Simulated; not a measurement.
Base system: HfO₂ in the fluorite structure (space group Fm-3m, No. 225; a = 5.0981 Å).

(Cell as relaxed with PBE.)

Levels (PAW, earlier PAW set): PBE (420 eV, no spin-orbit coupling); r2SCAN (500 eV, no spin-orbit coupling).

Each level relaxes its own structure.

```json
[
 {"base": "volume per atom", "PBE": "11.04 Å³", "r2SCAN": "10.79 Å³"},
 {"base": "lattice parameter a", "PBE": "5.098 Å", "r2SCAN": "5.059 Å"},
 {"base": "band gap", "PBE": "3.75 eV", "r2SCAN": "4.30 eV"}
]
```

The change: a fraction x = 0.5 of the Hf sites is given to Zr, ordered in a cell of 12 atoms (starting symmetry I4_1/amd) and fully relaxed.

| quantity | PBE | r2SCAN |
|---|---|---|
| band gap | 3.47 eV | (withheld) |
| shortest interatomic distance | 2.208 Å | (withheld) |
| valence-band top at Γ (three highest levels, from the VBM) | 0.00, -0.22, -0.23 eV | (withheld) |

Task: Given the PBE results, estimate those of r2SCAN.

Result: 
- band gap, r2SCAN: 4.02 eV
- shortest interatomic distance, r2SCAN: 2.192 Å
- valence-band top at Γ (three highest levels, from the VBM), r2SCAN: 0.00, -0.23, -0.25 eV

PBE's band gap lies 0.556 eV below r2SCAN's; PBE's shortest interatomic distance lies 0.016 Å above r2SCAN's (0.7 %). Neither level is exact; r2SCAN is the comparison here, not a measurement.

Each cell is one ordered arrangement of few atoms, which overstates ordering effects compared with a random alloy. With Hf present, leaving out spin-orbit coupling can change the band edges. Stability against distortions was not tested. This is not the structure that HfO2 has at room temperature and ambient pressure. This is not the structure that ZrO2 has at room temperature and ambient pressure.
